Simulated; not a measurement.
Refining one setting for the (001) slab of FePt (cut from a parent of space group no. 123; 4 atoms in the cell)

```xyz
4
Lattice="2.7280 0.0000 0.0000 0.0000 2.7280 0.0000 0.0000 0.0000 17.6060" Properties=species:S:1:pos:R:3 pbc="T T T"
Fe    -0.1113    -0.0116     7.9150
Fe    -0.0401    -0.1071    11.5607
Pt     1.3806     1.4290     6.0273
Pt     1.4988     1.4177     9.7092
```
Moments meant for the start (each program seeds them in its own way; μB, in the order of the atoms Fe Fe Pt Pt): 4.0 4.0 0.0 0.0.

Level of theory: LDA (PW92), PAW files made with PBE (plane waves).

The starting cell comes from a database of computed structures (which also holds hypothetical and non-ambient phases and stackings), without a prior relaxation at this level. The slab is cut from that crystal, and its faces are unrelaxed. Its atoms were displaced at random. The magnetic order is the one reached from the typed start; others were not searched systematically. The two faces of this cut differ, and no dipole correction was used. In the base run, forces exceed 1 eV/Å.

Held fixed: kpoints.mp_grid.grid = 7 7 1; hamiltonian.xc = lda; hamiltonian.pseudopotentials = {kind: paw} (the program's default PAW files); magnetization.spin_polarized = true; scf.occupations.method = methfessel_paxton; scf.occupations.width = 0.272 eV.

ΔF is the free energy per atom less that of the last row (840 eV).

These are the values that this program gave, and no reference: magnetic slabs can end in a higher state.

```json
[
 {"basis.ecutwfc": "170 eV", "ΔF (meV/atom)": "29136.2", "largest force (eV/Å)": "4.567", "size of the net moment (μB/atom)": "1.61", "plane waves": "637", "iterations": "37"},
 {"basis.ecutwfc": "210 eV", "ΔF (meV/atom)": "8122.6", "largest force (eV/Å)": "0.885", "size of the net moment (μB/atom)": "1.68", "plane waves": "917", "iterations": "26"},
 {"basis.ecutwfc": "250 eV", "ΔF (meV/atom)": "1811.9", "largest force (eV/Å)": "1.437", "size of the net moment (μB/atom)": "1.66", "plane waves": "1161", "iterations": "34"},
 {"basis.ecutwfc": "295 eV", "ΔF (meV/atom)": "261.2", "largest force (eV/Å)": "1.583", "size of the net moment (μB/atom)": "1.70", "plane waves": "1509", "iterations": "33"},
 {"basis.ecutwfc": "335 eV", "ΔF (meV/atom)": "…", "largest force (eV/Å)": "1.531", "size of the net moment (μB/atom)": "1.70", "plane waves": "1765", "iterations": "29"},
 {"basis.ecutwfc": "380 eV", "ΔF (meV/atom)": "…", "largest force (eV/Å)": "1.514", "size of the net moment (μB/atom)": "1.71", "plane waves": "2219", "iterations": "36"},
 {"basis.ecutwfc": "420 eV", "ΔF (meV/atom)": "2.1", "largest force (eV/Å)": "1.512", "size of the net moment (μB/atom)": "1.71", "plane waves": "2623", "iterations": "36"},
 {"basis.ecutwfc": "485 eV", "ΔF (meV/atom)": "0.95", "largest force (eV/Å)": "1.511", "size of the net moment (μB/atom)": "1.71", "plane waves": "3123", "iterations": "36"},
 {"basis.ecutwfc": "545 eV", "ΔF (meV/atom)": "0.61", "largest force (eV/Å)": "1.511", "size of the net moment (μB/atom)": "1.71", "plane waves": "3851", "iterations": "36"},
 {"basis.ecutwfc": "630 eV", "ΔF (meV/atom)": "0.30", "largest force (eV/Å)": "1.510", "size of the net moment (μB/atom)": "1.71", "plane waves": "4753", "iterations": "36"},
 {"basis.ecutwfc": "735 eV", "ΔF (meV/atom)": "0.06", "largest force (eV/Å)": "1.510", "size of the net moment (μB/atom)": "1.71", "plane waves": "5893", "iterations": "36"},
 {"basis.ecutwfc": "840 eV", "ΔF (meV/atom)": "0.00", "largest force (eV/Å)": "1.510", "size of the net moment (μB/atom)": "1.71", "plane waves": "7291", "iterations": "36"}
]
```

Q: What belongs in the gaps?

A: 
- 335 eV, ΔF (meV/atom): 34.5
- 380 eV, ΔF (meV/atom): 4.1

Keys are those of the program.
